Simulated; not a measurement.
Step 2 of the relaxation of Zn on the Al site + 1 H in wurtzite AlN, charge 0: positions (Å) and forces (eV/Å). The numbers are results of PBE, PAW (plane waves to 420 eV), not measurements. 2×2×2 shifted k-points, no spin polarisation. The relaxation began from host sites, with small random moves. Other starts of this defect can end lower.

```
97
Lattice="9.3908 0.0000 0.0000 0.0000 10.8435 0.0000 0.0000 0.0000 10.0363" Properties=species:S:1:pos:R:3:forces:R:3 pbc="T T T"
Zn    -0.0394     1.7841     5.0075    0.6719   -0.5965    0.6394
Al     0.0357     3.5816     2.4499   -0.3764   -0.6705   -1.4815
Al     1.5867     0.8847     2.4807   -0.1580    0.0544    0.4266
Al     1.6108     4.5360     5.0367    1.5093   -0.5301    0.6218
N      0.0159     1.7794     1.8821   -0.1081    0.2435   -0.0961
N      0.0299     3.7172     4.3415   -0.4608    2.1974   -0.0991
N      1.6045     0.8706     4.3869    0.8635    0.4521   -0.6232
N      1.5820     4.5152     1.9101   -0.0499    0.0581   -0.0080
Al     0.0058     1.7992     9.9799   -0.0459   -0.1977    0.2381
Al    -0.0166     3.6337     7.5645    0.5761   -0.7945   -0.4645
Al     1.5647     0.9031     7.5213    0.0224    0.3788   -0.5236
Al     1.5768     4.5192    10.0321    0.0309    0.0082   -0.0448
N      0.0073     1.8170     6.9854   -0.2532    0.4587    0.9759
N      0.0029     3.6227     9.4558    0.0100    0.2124    0.2000
N      1.5755     0.8960     9.4070    0.0607   -0.0317    0.4788
N      1.5808     4.5422     6.9365   -0.2734   -0.4249   -0.2047
Al     0.0014     7.2587     5.0105    0.1201   -0.1256    0.2345
Al     0.0054     9.0344     2.4999   -0.0037    0.1017   -0.0735
Al     1.5749     6.3291     2.4891    0.0763    0.0018   -0.0476
Al     1.5946     9.9873     4.9914   -0.5850   -0.6854    0.2425
N      0.0063     7.2223     1.9061    0.0028   -0.0010    0.0108
N     -0.0109     9.0173     4.4056    0.2333    0.5697    0.0815
N      1.5621     6.3083     4.4148   -0.1124    0.1148   -0.0771
N      1.5724     9.9267     1.8867   -0.0777   -0.1301   -0.1064
Al     0.0077     7.2300    10.0253   -0.0756    0.0030    0.0361
Al    -0.0044     9.0465     7.5131    0.2006    0.2061   -0.1941
Al     1.5721     6.3259     7.5218   -0.0109    0.3006    0.1565
Al     1.5735     9.9339    10.0059   -0.0736    0.0495    0.1121
N      0.0041     7.2303     6.9269   -0.0183    0.0227   -0.0515
N      0.0008     9.0266     9.4248    0.0267    0.0731    0.0074
N      1.5681     6.3270     9.4412    0.0916   -0.0412   -0.0644
N      1.5828     9.9576     6.9184   -0.2050   -0.4414   -0.0183
Al     3.1514     1.7890     4.9892   -0.6425   -0.2400    0.2384
Al     3.1414     3.5993     2.5065    0.0889   -0.0396   -0.5060
Al     4.6945     0.8946     2.4829    0.0157    0.0256    0.1267
Al     4.6955     4.5141     5.0226   -0.1207   -0.2327   -0.2024
N      3.1353     1.8038     1.8857    0.0875    0.0591   -0.1215
N      3.1468     3.5781     4.3767   -0.2323    0.7372    0.8084
N      4.6842     0.8940     4.4014    0.4710   -0.1536   -0.0653
N      4.6996     4.5196     1.8989   -0.0192   -0.0462    0.0842
Al     3.1352     1.8003    10.0109    0.0325   -0.0161   -0.0003
Al     3.1382     3.6079     7.5227   -0.0602   -0.1326   -0.0006
Al     4.7028     0.9063     7.5033   -0.1702   -0.2804    0.0984
Al     4.7041     4.5156    10.0252   -0.1036   -0.0362   -0.0037
N      3.1583     1.8103     6.9210   -0.3433    0.0931   -0.1276
N      3.1336     3.6178     9.4289    0.0304   -0.0209    0.0621
N      4.6983     0.8927     9.4121    0.0328    0.1209    0.1626
N      4.6978     4.5168     6.9305    0.1255    0.0839   -0.0838
Al     3.1351     7.2228     5.0159   -0.0258    0.2128   -0.0877
Al     3.1278     9.0316     2.4954    0.0963    0.0945   -0.0053
Al     4.6973     6.3180     2.4953    0.0574    0.0415    0.0908
Al     4.6939     9.9289     5.0022   -0.0358    0.1349   -0.0320
N      3.1401     7.2252     1.9026   -0.0580   -0.0659    0.0739
N      3.1219     9.0218     4.4078    0.2388   -0.1499    0.0042
N      4.6988     6.3192     4.4210    0.0632   -0.0937   -0.0725
N      4.6965     9.9327     1.8919   -0.0259   -0.0511    0.0547
Al     3.1400     7.2283    10.0320   -0.0321    0.0526   -0.1420
Al     3.1350     9.0353     7.5095   -0.0353    0.1817    0.0220
Al     4.6994     6.3310     7.5215    0.0129   -0.1015    0.0100
Al     4.6951     9.9376    10.0139    0.1080    0.0260    0.0390
N      3.1363     7.2276     6.9223   -0.0314   -0.0648    0.0136
N      3.1394     9.0336     9.4288   -0.0573   -0.1815   -0.1055
N      4.7035     6.3209     9.4324   -0.0596    0.0427    0.0140
N      4.7021     9.9346     6.9167   -0.0374   -0.0827   -0.0404
Al     6.2694     1.7866     4.9978   -0.1131   -0.3979    0.0880
Al     6.2508     3.6011     2.4977    0.0949   -0.0980   -0.1037
Al     7.8314     0.8731     2.4836   -0.0775    0.4925    0.2218
Al     7.7597     4.5497     5.0328   -1.0108   -0.7972    0.7533
N      6.2531     1.8031     1.8884    0.1738   -0.0069    0.0657
N      6.2416     3.5772     4.4108    0.3750    0.6868    0.1566
N      7.7945     0.8731     4.3917   -1.2951    0.0455   -0.9075
N      7.8268     4.5177     1.9288    0.2336   -0.1104    0.0665
Al     6.2644     1.8017    10.0169   -0.1024   -0.1229    0.0474
Al     6.2587     3.5975     7.5249    0.1088   -0.0924   -0.0239
Al     7.8128     0.8863     7.5061    0.5802    0.6356    0.1431
Al     7.8305     4.5194    10.0505   -0.1330   -0.0662   -0.0742
N      6.2535     1.7807     6.9264    0.1660    0.5601   -0.2343
N      6.2641     3.6125     9.4372    0.1309    0.0585   -0.0596
N      7.8181     0.8930     9.4317    0.0253    0.0455   -0.0175
N      7.8460     4.5149     6.9354   -0.5096    0.3175   -0.2827
Al     6.2634     7.2332     5.0101   -0.0797    0.1467   -0.0049
Al     6.2617     9.0389     2.4957   -0.0462    0.0250   -0.0309
Al     7.8281     6.3390     2.4962   -0.0865   -0.1010   -0.2094
Al     7.8114     9.9785     4.9721    0.3594   -0.6370    0.5847
N      6.2625     7.2283     1.9080   -0.0125   -0.0493    0.0722
N      6.2659     9.0316     4.4085   -0.1496   -0.1736   -0.0219
N      7.8390     6.3143     4.4147   -0.0081    0.0459   -0.0286
N      7.8244     9.9326     1.8963    0.1001   -0.3117   -0.1613
Al     6.2579     7.2304    10.0340    0.0976   -0.0321   -0.0550
Al     6.2628     9.0318     7.5123    0.0454    0.2609    0.0293
Al     7.8299     6.3437     7.5373    0.0274   -0.2175   -0.0588
Al     7.8256     9.9374    10.0114   -0.0001   -0.0487    0.1317
N      6.2667     7.2300     6.9232    0.0322   -0.1456   -0.0720
N      6.2618     9.0237     9.4297   -0.0172    0.0386   -0.0535
N      7.8283     6.3174     9.4461   -0.0085    0.1139   -0.0172
N      7.8200     9.9621     6.9313    0.0206   -0.7072   -0.4267
H     -0.0371     4.7429     4.0576    0.1001   -0.1101   -0.1067
```

The cell's energy here lies 0.71 eV above the relaxed end, reached after 8 steps.
